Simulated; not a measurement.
# What biaxial strain −0.51 %, plane normal [001], relaxed out of plane does to Eu

Take Eu in the bcc (W type) structure (space group Im-3m, No. 229; a = 4.3885 Å; ferromagnetic; relaxed with 0.1 eV smearing) as the base. Axes: x, y, z lie along the cube axes.

The change: compressive biaxial strain of 0.51 % in the plane normal to [001], as in epitaxy on a mismatched substrate; the out-of-plane cell vector and the atoms relax.

Computed with PBE, no SOC. k-mesh 21×21×21 (Γ-centred); smearing 0.1 eV (Fermi–Dirac).

```json
[
 {"quantity": "volume per atom", "base": "42.26 Å³", "changed": "42.21 Å³", "shift": "-0.05 Å³"},
 {"quantity": "space group", "base": "Im-3m (No. 229)", "changed": "I4/mmm (No. 139)", "shift": "–"},
 {"quantity": "shortest interatomic distance", "base": "3.801 Å", "changed": "3.799 Å", "shift": "-0.0012 Å"},
 {"quantity": "energy relative to the base (free energy F)", "base": "0 meV/atom", "changed": "0.0 meV/atom", "shift": "0.0 meV/atom"},
 {"quantity": "pressure (mean of the normal stresses, compression positive)", "base": "0.0 GPa", "changed": "0.0 GPa", "shift": "0.0 GPa"},
 {"quantity": "band gap", "base": "zero", "changed": "zero", "shift": "–"},
 {"quantity": "magnetic state", "base": "ferromagnetic", "changed": "ferromagnetic", "shift": "–"},
 {"quantity": "largest site moment", "base": "7.03 μB", "changed": "7.03 μB", "shift": "0.00 μB"},
 {"quantity": "out-of-plane strain", "base": "–", "changed": "+0.92 %", "shift": "–"}
]
```

Final structure (turned so that z lies along the plane normal):

```yaml
crystal:
  lattice:
    - [4.36611, 0.00000, 0.00000]
    - [0.00000, 4.36611, 0.00000]
    - [2.18306, -2.18306, 2.21434]
  atoms:
    - { symbol: Eu, position: [0.00000, 0.00000, 0.00000] }
```

Cost of the whole job for the changed cell (relaxation, final SCF and bands): roughly 7 core-minutes.

The magnetic state is the one reached from the starting moments; the real material's order can differ, and small cells can't hold many antiferromagnetic ones. The state of the 4f shell was not checked for lower solutions. Whether these cells are dynamically stable was not tested.
